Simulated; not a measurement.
zinc blende AlN, (001) cell, strained to SiC (AlN held in this type, which need not be the stable form; held in plane at the lattice of SiC): strain -0.53 and -0.53 % in plane, +0.54 % along the normal after relaxing.

```yaml
crystal:
  lattice:
    - [3.09705, 0.00000, 0.00000]
    - [0.00000, 3.09705, 0.00000]
    - [0.00000, 0.00000, 4.42703]
  atoms:
    - { symbol: Al, position: [0.00000, 0.00000, 0.00000] }
    - { symbol: N, position: [0.50000, 0.00000, 0.25000] }
    - { symbol: Al, position: [0.50000, 0.50000, 0.50000] }
    - { symbol: N, position: [0.00000, 0.50000, 0.75000] }
```

Values marked by level come from PBE (plane waves to 420 eV, PAW); r2SCAN (plane waves to 500 eV, PAW); PBE with spin-orbit coupling (plane waves to 420 eV, PAW); HSE06 (plane waves to 420 eV, PAW); HSE06 with spin-orbit coupling (plane waves to 420 eV, PAW). Geometries and values that name no level are of the first. Values not marked SOC have no spin–orbit coupling; PBE gaps are too small against experiment. Its k-point mesh 10×10×7, Fermi–Dirac width 0.01 eV. HSE06 ran on meshes of its own (6×6×5, 6×6×4); its edges and gaps are taken over the mesh and over extra points off it, mostly where PBE has its edges.

All levels ran on one geometry.

| level | mesh | gap (eV) | valence edge over the mean potential (eV) | conduction edge (eV) |
|---|---|---|---|---|
| PBE | 10×10×7 | 3.28 | 3.49 | 6.77 |
| r2SCAN | 10×10×7 | 3.89 | 3.22 | 7.12 |
| HSE06 | 6×6×5 | 4.50 | 2.55 | 7.05 |
| PBE+SOC | 10×10×7 | 3.28 | 3.49 | 6.77 |
| HSE06+SOC | 6×6×4 | 4.50 | 2.56 | 7.05 |
